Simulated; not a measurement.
## ZnSnO3: response to strain

Base system: ZnSnO$_{3}$ (space group R3c, No. 161).

```xyz
10
Lattice="2.6709 1.5421 4.7364 -2.6709 1.5421 4.7364 0.0000 -3.0841 4.7364" Properties=species:S:1:pos:R:3 pbc="T T T"
Zn     0.0000     0.0000     4.1751
Zn     0.0000     0.0000    11.2797
Sn     0.0000     0.0000     0.1732
Sn     0.0000     0.0000     7.2777
O      1.6201     0.0517     5.8933
O     -0.8549     1.3772     5.8933
O     -0.7653    -1.4289     5.8933
O      0.7653     1.6552     8.2615
O     -1.8161    -0.1649     8.2615
O      1.0508    -1.4903     8.2615
```

Cartesian axes are those of the cell as printed.

Strains are applied to the cell and any free atomic positions relax; under biaxial strain the out-of-plane vector relaxes too.

Calculations: plane-wave PAW DFT at the PBE level (unnamed code 420 eV), no spin-orbit coupling, earlier PAW set.

Notes on the quantities. energy relative to the base: free energy F.

```json
[
 {"biaxial strain, plane normal [001], relaxed out of plane (%)": "-4.43", "energy relative to the base (meV/atom)": "49.3"},
 {"biaxial strain, plane normal [001], relaxed out of plane (%)": "-1.77", "energy relative to the base (meV/atom)": "7.6"},
 {"biaxial strain, plane normal [001], relaxed out of plane (%)": "-1.52", "energy relative to the base (meV/atom)": "5.6"},
 {"biaxial strain, plane normal [001], relaxed out of plane (%)": "-0.96", "energy relative to the base (meV/atom)": "?"},
 {"biaxial strain, plane normal [001], relaxed out of plane (%)": "0", "energy relative to the base (meV/atom)": "0.0"}
]
```

### Question
Fit ΔE = Aε² + Bε³ (ε in %) to the rows shown and predict the withheld row.

### Answer
Least squares on the printed values gives A = 2.37 and B = -0.032 meV/atom (largest residual 0.0 meV/atom); this predicts 2.2 meV/atom, and the run gives 2.2 meV/atom, in agreement.

No phonon test of stability was made.
